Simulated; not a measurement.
# Pressure series in BN

Take BN in the h-BN type structure (space group P6_3/mmc, No. 194; a = 2.500 Å, c = 6.412 Å; layered, stacked along the Cartesian z axis) as the base.

Cell and atoms are relaxed at each pressure.

Calculations: PBEsol-D3(BJ) (plane waves to 420 eV, PAW, no SOC).

Candidates:
(a) pressure 1.8 GPa
(b) pressure 9 GPa
(c) pressure 18 GPa

Base values:

```
Quantity   Result
--------  -------
Band gap  4.08 eV
```

**Question.** Order them by band gap, highest first.

**Answer.** (a) pressure 1.8 GPa (4.00 eV), (b) pressure 9 GPa (3.87 eV), (c) pressure 18 GPa (3.80 eV)

From pressure 18 GPa on, the axis ratios lie over 15 % from the base's, so the cell there is far from its starting form. Load acts through the strain it causes; cell and atoms are relaxed under it. Stability against distortions was not tested. No other phases were tried under pressure.

The program is a code for electronic structure.
